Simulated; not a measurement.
Surface: Si(100) 2x1 dimer surface, one row of 4 dimers, 5 layers, bottom layer H-capped and fixed, every top atom capped by H; cell 7.7 x 15.3 Å; two neighbouring H replaced by SH; about 5 Å thick over the host's atoms, 24 atoms held; the lower dihydride is canted and the layers over it are shifted sideways by a few tenths of an Å, alike in all states. Method: PBE-D3(BJ) (plane waves to 420 eV, PAW). k mesh 2 x 1 x 1. The slab states were run without spin polarisation. A thicker slab, a larger cell or a denser mesh can move such energies by a tenth of an eV or more. All energies are electronic energies at 0 K, without vibrations. Each state was relaxed from one prepared geometry.

End state of this step: SiH4 exchanges a ligand with a surface S-H group and H2 forms. Atoms near the product:

| atom | x (Å) | y (Å) | z (Å) |
|---|---|---|---|
| S(62) | 4.816 | 7.859 | 9.582 |
| H(63) | 6.643 | 8.020 | 12.821 |
| S(64) | 8.654 | 8.213 | 9.658 |
| H(65) | 9.872 | 7.762 | 10.079 |
| Si(a0) | 4.457 | 9.706 | 10.634 |
| H(a1) | 6.964 | 7.904 | 12.151 |
| H(a2) | 4.141 | 9.341 | 12.046 |
| H(a3) | 5.674 | 10.568 | 10.593 |
| H(a4) | 3.299 | 10.413 | 10.018 |

Q: What energy does it take to move H2 into the gas, one a cell, with the surface relaxed behind it, and what are its closest contacts before it leaves?

A: 0.06 eV. Its closest contacts to the rest of the cell: H(63)...H(a2) 2.93 Å, H(a1)...S(64) 3.03 Å, H(a1)...H(a2) 3.17 Å.
